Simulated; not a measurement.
# Mo6PbS8: pressure series

Take Mo$_{6}$PbS$_{8}$ (space group R-3, No. 148) as the base.

```
Mo6PbS8
1.0
    4.54403     2.62350     3.81431
   -4.54403     2.62350     3.81431
    0.00000    -5.24699     3.81431
Mo Pb S
6 1 8
Cartesian
  0.87265   1.27756   6.85852
 -0.87265  -1.27756   4.58441
 -1.54272   0.11696   6.85852
  1.54272  -0.11696   4.58441
  0.67007  -1.39451   6.85852
 -0.67007   1.39451   4.58441
  0.00000   0.00000   0.00000
 -2.80384   0.26008   4.77544
  2.80384  -0.26008   6.66749
  1.17668  -2.55824   4.77544
 -1.17668   2.55824   6.66749
  1.62716   2.29816   4.77544
 -1.62716  -2.29816   6.66749
  0.00000   0.00000   8.65624
  0.00000   0.00000   2.78669
```

Cell and atoms are relaxed at each pressure.

Level of theory: PBEsol (PAW; 420 eV plane waves; no spin-orbit coupling).

| change | shortest interatomic distance | c/a ratio |
|---|---|---|
| base | 2.372 Å | 1.259 |
| pressure −2 GPa | 2.378 Å | 1.248 |
| pressure −1 GPa | 2.375 Å | 1.254 |
| pressure 0.3 GPa | 2.371 Å | 1.260 |
| pressure 0.7 GPa | 2.370 Å | 1.262 |
| pressure 1.5 GPa | 2.368 Å | 1.266 |
| pressure 3 GPa | 2.364 Å | 1.272 |
| pressure 5 GPa | 2.359 Å | 1.280 |
| pressure 7.5 GPa | 2.354 Å | 1.288 |
| pressure 10 GPa | 2.349 Å | 1.296 |

Load acts through the strain it causes; cell and atoms are relaxed under it. No phonon test of stability was made. Competing high-pressure phases were not computed. The final runs are not spin-polarised.
